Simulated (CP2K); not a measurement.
A self-consistent single point of a sheet of ZrS2 (3 atoms in the cell) with CP2K.

Level of theory: LDA (Pade form), GPW, DZVP-MOLOPT-SR-GTH basis, GTH-PADE potentials (GTH_POTENTIALS) run with CP2K.

```yaml
crystal:
  lattice:
    - [3.62137, 0.00000, 0.00000]
    - [-1.81068, 3.13620, 0.00000]
    - [0.00000, 0.00000, 16.94733]
  atoms:
    - { symbol: Zr, position: [0.00000, 0.00000, 0.50000] }
    - { symbol: S, position: [0.33333, 0.66667, 0.58696] }
    - { symbol: S, position: [0.66667, 0.33333, 0.41304] }
```

Reference input (self-consistent single point, DFT PBE, GPW, DZVP-MOLOPT-SR-GTH basis, GTH-PBE potentials (GTH_POTENTIALS)): CUTOFF = 500 Ry; REL_CUTOFF = 50 Ry; SMEAR/METHOD = GAUSSIAN; SIGMA = 0.05 eV; KPOINTS/SCHEME = MONKHORST-PACK 6 6 1; GAMMA_CENTERED = T; XC_FUNCTIONAL = PBE; Zr/BASIS_SET = DZVP-MOLOPT-SR-GTH; Zr/POTENTIAL = GTH-PBE-q12; S/BASIS_SET = DZVP-MOLOPT-SR-GTH; S/POTENTIAL = GTH-PBE-q6; METHOD = GPW. This run's input differs from it in these lines:

```diff
@@ -44,3 +44,3 @@
     &XC
-      &XC_FUNCTIONAL PBE
+      &XC_FUNCTIONAL PADE
       &END XC_FUNCTIONAL
@@ -77,3 +77,3 @@
       BASIS_SET DZVP-MOLOPT-SR-GTH
-      POTENTIAL GTH-PBE-q12
+      POTENTIAL GTH-PADE-q12
     &END KIND
@@ -81,3 +81,3 @@
       BASIS_SET DZVP-MOLOPT-SR-GTH
-      POTENTIAL GTH-PBE-q6
+      POTENTIAL GTH-PADE-q6
     &END KIND
```

Output (repeated stretches shortened):

```
 SCF WAVEFUNCTION OPTIMIZATION

  Step     Update method      Time    Convergence         Total energy    Change
     1 NoMix/Diag. 0.30E+00      -     2.08286749       -68.0015532785 -6.80E+01
     2 Broy./Diag. 0.30E+00      -     0.03109713       -68.0897158370 -8.82E-02
     3 Broy./Diag. 0.30E+00      -     0.07738138       -67.9426663660  1.47E-01
     4 Broy./Diag. 0.30E+00      -     0.01122957       -67.8464307897  9.62E-02
     5 Broy./Diag. 0.30E+00      -     0.00475960       -67.8081666648  3.83E-02
     6 Broy./Diag. 0.30E+00      -     0.00188298       -67.7992928493  8.87E-03
   [... 11 lines left out ...]
    18 Broy./Diag. 0.30E+00      -     0.00001402       -67.8191521442  1.15E-04
    19 Broy./Diag. 0.30E+00      -     0.00000221       -67.8191460433  6.10E-06
    20 Broy./Diag. 0.30E+00      -     0.00000668       -67.8191757135 -2.97E-05
    21 Broy./Diag. 0.30E+00      -     0.00000092       -67.8191908377 -1.51E-05
  *** SCF run converged in    21 steps ***

  Overlap energy of the core charge distribution:               0.00000000000155
  Self energy of the core charge distribution:               -134.78814974727553
  Core Hamiltonian energy:                                     29.65741357350450
  Hartree energy:                                              47.61850149681209
  Exchange-correlation energy:                                -10.30695616071449
  Smearing free energy correction:                             -0.00000000000000
  Fermi energy:                                                -0.06769316618958

  Total energy:                                               -67.81919083767187
  Total energy (extrapolated to sigma->0):                    -67.81919083767187

                     Mulliken Population Analysis

   [... lines left out ...]

 STRESS| Analytical stress tensor [bar]
 STRESS|                        x                   y                   z
 STRESS|      x       -1.04128668104E+04   1.02640986474E-01   2.90252103552E-01
 STRESS|      y        1.02640986474E-01  -1.04129842088E+04  -2.06111834723E-01
 STRESS|      z        2.90252103552E-01  -2.06111834723E-01  -1.26539112824E+04
 STRESS| 1/3 Trace                                            -1.11599207672E+04
```

The run converged in 21 iterations. Against the reference run the largest force goes from 0.012 to 0.516 eV/Å and the gap on the mesh goes from 0.996 to 0.894 eV.

The starting cell was generated: these elements placed on a structure prototype, without a prior relaxation; it need not be a known phase or ordering of this composition. Its lattice was rescaled in the plane by a random factor within 2.5 % of one. Values carry the incompleteness of an atom-centred basis.
